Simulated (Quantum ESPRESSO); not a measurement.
Input and output of a relaxation of the atoms for Cl (P1, 4 atoms in the cell) (Quantum ESPRESSO).

Method of the run: PBE, GBRV 1.5 ultrasoft (PBE) pseudopotentials (plane waves; Quantum ESPRESSO 7.5).

Input as run:

```fortran
&CONTROL
    calculation = 'relax'
    prefix = 'pwscf'
    outdir = './tmp/'
    pseudo_dir = './'
/
&SYSTEM
    ibrav = 0
    nat = 4
    ntyp = 1
    ecutwfc = 40
    ecutrho = 200
    occupations = 'smearing'
    smearing = 'fd'
    degauss = 0.00147
/
&ELECTRONS
    conv_thr = 1e-8
    mixing_beta = 0.5
/
&IONS
    upscale = 10
/
ATOMIC_SPECIES
Cl    35.4500  cl_pbe_v1.4.uspp.F.UPF
CELL_PARAMETERS {angstrom}
   2.23574400    -3.11407200     0.00000000
   2.23574400     3.11407200     0.00000000
   0.00000000     0.00000000     8.24430600
ATOMIC_POSITIONS {crystal}
Cl    0.89452900    0.90190000    0.89551200
Cl    0.61696700    0.62363200    0.40454500
Cl    0.36445400    0.34086200    0.59999000
Cl    0.12405000    0.13360600    0.09995400
K_POINTS {automatic}
5 5 2  1 1 1
```

Log, with long lists cut:

```
     Self-consistent Calculation

     iteration #  1     ecut=    40.00 Ry     beta= 0.50

     Threshold (ethr) on eigenvalues was too large:
     Diagonalizing with lowered threshold

     negative rho (up, down):  6.032E-02 0.000E+00

     total energy              =    -133.15619887 Ry
     estimated scf accuracy    <       0.10043757 Ry

     iteration #  2     ecut=    40.00 Ry     beta= 0.50

     negative rho (up, down):  6.005E-02 0.000E+00

     total energy              =    -133.15528541 Ry
     estimated scf accuracy    <       0.01556541 Ry

     iteration #  3     ecut=    40.00 Ry     beta= 0.50

     negative rho (up, down):  5.985E-02 0.000E+00

     total energy              =    -133.15675502 Ry
     estimated scf accuracy    <       0.00023762 Ry

   [... 4 blocks of this kind left out ...]

     iteration #  8     ecut=    40.00 Ry     beta= 0.50

     negative rho (up, down):  5.959E-02 0.000E+00

     total energy              =    -133.15691848 Ry
     estimated scf accuracy    <       0.00000009 Ry

     iteration #  9     ecut=    40.00 Ry     beta= 0.50

     negative rho (up, down):  5.959E-02 0.000E+00
     End of self-consistent calculation

     the Fermi energy is     1.7822 ev

!    total energy              =    -133.15691848 Ry
     estimated scf accuracy    <          8.1E-09 Ry
     smearing contrib. (-TS)   =       0.00000000 Ry
     internal energy E=F+TS    =    -133.15691848 Ry

     convergence has been achieved in   9 iterations

     negative rho (up, down):  5.959E-02 0.000E+00

     Forces acting on atoms (cartesian axes, Ry/au):

     atom    1 type  1   force =    -0.01497622   -0.00062979   -0.02416804
     atom    2 type  1   force =    -0.00029177   -0.00192840   -0.00984898
     atom    3 type  1   force =     0.00027989    0.00252373    0.00922223
     atom    4 type  1   force =     0.01498809    0.00003446    0.02479478

     Total force =     0.042901     Total SCF correction =     0.000266

   [... lines left out ...]
     the Fermi energy is     1.9972 ev
!    total energy              =    -133.15964286 Ry
     Total force =     0.001286     Total SCF correction =     0.000045
     bfgs converged in  18 scf cycles and  17 bfgs steps
     Final energy             =    -133.1596428592 Ry
   [... lines left out ...]

     File ./tmp/pwscf.bfgs deleted, as requested
Begin final coordinates

ATOMIC_POSITIONS (crystal)
Cl               0.9018439241        0.9064167925        0.8936706243
Cl               0.5997555035        0.5947545903        0.3940962218
Cl               0.3718353831        0.3682820882        0.6059494944
Cl               0.1265651893        0.1305465289        0.1062846595
End final coordinates

   JOB DONE.
```

The run converged. 

Summary of the result:
- Free energy E − TS = -1811.7292 eV
- Top of the valence band (on the code's own zero) = 0.52 eV
- Gap on the k-point mesh = 2.51 eV
- Largest force (vector length) = 0.025 eV/Å
- Relaxation steps = 17

The starting cell has typed, rounded lattice constants, without a prior relaxation at this level. Its lattice was rescaled by a random factor within 2.5 % of one. For this run, on top of that: atoms moved at random. The shifted mesh does not hold Γ, so a gap read on it misses any band edge there.

Cost on one core of a shared machine: roughly 3 min.
